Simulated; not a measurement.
A relaxed cell of amorphous germanium oxide (Ge$_{20}$O$_{40}$) (3.48 g/cm³) is scaled in volume and its atoms relax again. Calculation: PBE, scalar-relativistic without spin-orbit coupling (plane waves to 420 eV, PAW). Sampling: the zone centre alone; Fermi-Dirac width 0.02 eV; no spin polarisation.

It comes from a melt-quench run on a machine-learned potential (CHGNet), relaxed afterwards by DFT. O atoms were pushed apart under 1.9 Å during the dynamics, to hinder bonds among them. The hot cell started wider than the set density and was brought back towards it in steps. It is the lowest in DFT energy of 2 quenches. It is a model cell: composition and starting density were chosen by hand, and all elements were melted together. No dispersion term was used. A short ab initio anneal came between quench and relaxation. Its density started from a set value of 3.51 and ended at 3.48 g/cm³. The quench (nominally 170 K/ps over its main leg) was far faster than any real one, so the model tends to hold more defects than a real film. Values belong to this one cell and scatter from quench to quench. Volume and shape were free in the relaxation.

Neighbours within Ge-Ge 2.81 Å, Ge-O 2.34 Å, O-O 1.58 Å count as bonded. Two cations that share two anions don't count as bonded, nor two that share one unless they lie closer than Ge-Ge 2.57 Å.

Unscaled, the mean coordination (metal atoms count anions alone where O, N, F or Cl are present) is Ge 4.15, O 2.08.

Question: Give density, energy change, pressure and coordination after each scaling.

Answer: 
| volume change | density (g/cm3) | energy change (meV/atom) | pressure (GPa) | coordination Ge | coordination O |
|---|---|---|---|---|---|
| +3 % | 3.38 | +1 | -0.9 | 4.15 | 2.08 |
| +6 % | 3.28 | +6 | -1.8 | 4.15 | 2.08 |
